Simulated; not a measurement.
## Bi: Al on a Bi site, symmetric start

The reference is a 12-atom supercell of Bi in the A7 type structure (space group R-3m, No. 166; a = 4.521 Å, c = 12.028 Å (hexagonal axes); layered) at its relaxed geometry.

It is then changed as follows: a neutral Al on a Bi site, symmetric start, atoms relaxed at fixed cell.

Calculations: r2SCAN+rVV10 (PAW; 500 eV plane waves; spin-orbit coupling left out). Settings: 5×5×5 k-points, 0.05 eV Fermi–Dirac smearing.

| quantity | base | changed | shift |
|---|---|---|---|
| pressure | 0.0 GPa | -1.5 GPa | -1.5 GPa |
| energy gained by relaxation | – | 0.29 eV | – |
| largest displacement of a host atom from its site in the perfect cell | – | 0.19 Å | – |
| mean distance from the defect site to its nearest host atoms | 3.07 Å | 2.85 Å | -0.22 Å |

Final structure:

```
AlBi11
1.0
    6.78081     1.30497     4.00943
   -6.78081     1.30497     4.00943
   -2.26027    -6.52484     4.00943
Al Bi
1 11
Direct
  0.30169   0.76096   0.61116
  0.31186   0.27014   0.11330
  0.64228   0.43621   0.61763
  0.65589   0.94597   0.11622
  0.97892   0.10883   0.61602
  0.96357   0.59904   0.11830
  0.03922   0.41743   0.87334
  0.04231   0.89363   0.39672
  0.35525   0.04758   0.88038
  0.36036   0.57871   0.39056
  0.67575   0.73156   0.87418
  0.67289   0.20994   0.39221
```

The cell is small, so the values are those of an ordered compound at a high defect concentration; dilute-limit values will differ. The defect started on the symmetric site and kept its symmetry, so it may sit on a saddle. The defect cell is not spin-polarised.
